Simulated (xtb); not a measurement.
xtb 6.7.1, GFN2-xTB: CC(C)(C)c1c2ccccc2c(-c2sc(-c3c4ccccc4c([Si](C)(C)C)c4ccccc34)c3c2OCCO3)c2ccccc12, 83 atoms. The geometry is a generated start, not checked to be a minimum at this level.

| Item | Result |
|---|---|
| method | GFN2-xTB |
| --acc | 1 (default) |
| --etemp (K) | 300 (default) |
| detailed input (--input) | none: ANC optimiser, Lindh (1995) Hessian, microcycle=20, maxdispl=1.0, hlow=0.01 (default) |
| basis functions | 230 |
| valence electrons | 224 |

The structure is relaxed from this start with --opt LEVEL for the levels crude, sloppy, loose, lax, normal, tight, vtight, extreme, once each. Up to the end of the extreme run atoms move by at most 2.1 Å along an axis.

Problem. Which level is enough to come within 5 meV of the tightest end point?

Solution. vtight: 185 cycles against 185, ending 0.000 meV above.

```
level    cycles  energy above the extreme run (meV)  gradient norm (eV/Å)
-------  ------  ----------------------------------  --------------------
crude         5                                  77                  0.22
sloppy       10                                  58                  0.13
loose        12                                  55                  0.14
lax          22                                  48                 0.037
normal       39                                  37                 0.015
tight        68                                  30                0.0047
vtight      185                          under 0.01                0.0024
extreme     185                                   —                0.0024
```
